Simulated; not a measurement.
The parent structure is BaHCl (space group P4/nmm, No. 129; a = 4.400 Å, c = 7.237 Å).

Levels (PAW): r2SCAN (500 eV, no spin-orbit coupling); HSE06 (420 eV, scalar-relativistic without spin-orbit coupling).

Its gap is 3.79 eV with r2SCAN and 4.52 eV with HSE06.

Perturbation: cell and atoms relaxed at a pressure of 3 GPa.

With r2SCAN the gap becomes 3.53 eV.

Task: If the HSE06 correction stayed the same, what would the HSE06 gap be, and what does the HSE06 run give?

Result: A rigid correction of +0.73 eV gives 4.26 eV. The HSE06 run gives 4.25 eV, so the two effects roughly add.

Single points use the geometry relaxed with r2SCAN. HSE06 gaps are upper bounds (no full band path). Load acts through the strain it causes; cell and atoms are relaxed under it. Whether these cells are dynamically stable was not tested.
